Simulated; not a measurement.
The parent structure is BN in the zinc blende structure (space group F-43m, No. 216; a = 3.6057 Å).

The other end (x = 1) is BAs in the zinc blende structure (space group F-43m, No. 216): 13.55 Å³/atom, gap 1.08 eV.

Method: PBEsol, PAW, cutoff 420 eV, no spin-orbit coupling.

The change: a fraction x = 0.75 of the N sites is given to As, ordered in a cell of 8 atoms (starting symmetry R3m) and fully relaxed.

Starting cell:

```
CELL_PARAMETERS angstrom
     -2.26539     0.00000    -2.26539
     -2.26539     2.26539     0.00000
      4.53077     6.79616    -6.79616
ATOMIC_POSITIONS crystal
  N  0.93750 0.93750 0.18750
  As 0.18750 0.18750 0.43750
  As 0.43750 0.43750 0.68750
  As 0.68750 0.68750 0.93750
  B  0.00000 0.00000 0.00000
  B  0.25000 0.25000 0.25000
  B  0.50000 0.50000 0.50000
  B  0.75000 0.75000 0.75000
```

Q: What happens to the mixing energy and mean first-shell distances?

A: The mixing energy amounts to +0.48 eV/atom (to 0.01 eV only: unlike meshes or grids); the mean first-shell distances comes out as N–B 1.832 Å (end compound 1.561 Å; the mean hides a split into one short bond of 1.556 Å and three much longer contacts), As–B 2.014 Å (end compound 2.065 Å).

The mesh was chosen for an insulator and is coarse for the gapless case. Each cell is one ordered arrangement of few atoms, which overstates ordering effects compared with a random alloy. Relaxations started from symmetric cells, and stability against distortions was not tested. All final runs are without spin polarisation. A zero or small gap at this level can be the functional's error rather than a property of the material.
